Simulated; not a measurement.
**From total energies to the order of phases: HfO2 with one Ca and one O vacancy**

Cells of 16 cation and 32 anion sites of HfO2, atoms and cell relaxed at PBE from the phase named, static lattice at 0 K. Energies are per cation site over the monoclinic cell of the same make-up. Metal guests replace cations. A vacancy empties an O site next to the guests. Where both kinds of O site were run, the lower is taken. These are ordered model cells; other placings weren't searched. The tetragonal start left its phase on relaxing and isn't shown.

Plane-wave PAW runs of the program, PBE at 420 eV, r2SCAN at 500 eV on the PBE geometry, without spin–orbit coupling or a Hubbard term. No spin polarisation.

```tsv
phase	total energy of the cell, PBE (eV)	volume (Å³)	highest filled to lowest empty level, PBE (eV)	space group at the end
monoclinic	-255311.459	572.5	3.42	P1
polar orthorhombic	-255310.555	556.9	3.71	P1
antipolar orthorhombic	-255310.894	553.7	4.22	P1
```

Problem. Give each phase's energy per cation site against the monoclinic cell, and name the lowest of the phases shown.

Solution. 
- polar orthorhombic: (-255310.555 − (-255311.459)) eV / 16 = +57 meV
- antipolar orthorhombic: (-255310.894 − (-255311.459)) eV / 16 = +35 meV

The monoclinic cell is the lowest of those shown, at 0 K; surfaces, strain and heat, which films add, aren't in these numbers. On the same geometries r2SCAN gives +42 meV (polar orthorhombic), +17 meV (antipolar orthorhombic).
